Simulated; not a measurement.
Start from PbO2 in the rutile structure (space group P4_2/mnm, No. 136; a = 5.082 Å, c = 3.444 Å). Axes: x, y, z lie along a, b, c of the conventional cell.

Calculations: PBE/PAW, no SOC.

Before the change:

| Quantity | Value |
|---|---|
| Shortest interatomic distance | 2.207 Å |
| Pressure | 0.0 GPa |
| Band gap | zero |

One thing is altered: tensor shear ε_xz = +0.67 % (engineering shear γ = 0.0134), atoms relaxed at fixed cell.

**Question.** What happens to the shortest interatomic distance?

**Answer.** The shortest interatomic distance decreases by 0.007 Å to 2.200 Å.

**Question.** What happens to the pressure?

**Answer.** The pressure (mean of the normal stresses, compression positive) is still 0.0 GPa.

**Question.** What happens to the energy relative to the base?

**Answer.** The energy grows by 0.3 meV/atom.

**Question.** What happens to the band gap?

**Answer.** The band gap stays zero.

Spin-orbit coupling, missing from the scalar runs, can matter with Pb. The cells carry an imposed strain or load. No phonon test of stability was made. All final runs are without spin polarisation. A zero or small gap of PbO2 can be the functional's error rather than a property of the material.
